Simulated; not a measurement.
Take InP in the zinc blende structure (space group F-43m, No. 216; a = 5.9070 Å) as the base. Axes: x, y, z lie along the cube axes.

Computed with r2SCAN, spin-orbit coupling left out.

For the base:

Valley order: Γ 1.03 eV; L along ⟨111⟩ 1.80 eV; X along ⟨100⟩ 2.04 eV
Valence-band top at Γ: 0.00, 0.00, 0.00 eV

One thing is altered: tensor shear ε_xy = +0.29 % (engineering shear γ = 0.0058); the atoms relax in the strained cell.

Task: How does this affect the valley order?

Result: The valley order (the lowest conduction-band minima on the path, energy above the VBM, named in the base's zone) goes from Γ 1.03 eV; L along ⟨111⟩ 1.80 eV; X along ⟨100⟩ 2.04 eV to Γ 1.01 eV; L along [1-11] 1.75 eV; L along [11-1] 1.80 eV; X along [001] 2.02 eV.

Task: Estimate the effect on the valence-band top at Γ.

Result: The valence-band top at Γ (three highest levels, from the VBM) becomes 0.00, -0.02, -0.04 eV (base: 0.00, 0.00, 0.00 eV).

The levels and masses belong to the bands next to the band gap. Whether these cells are dynamically stable was not tested.
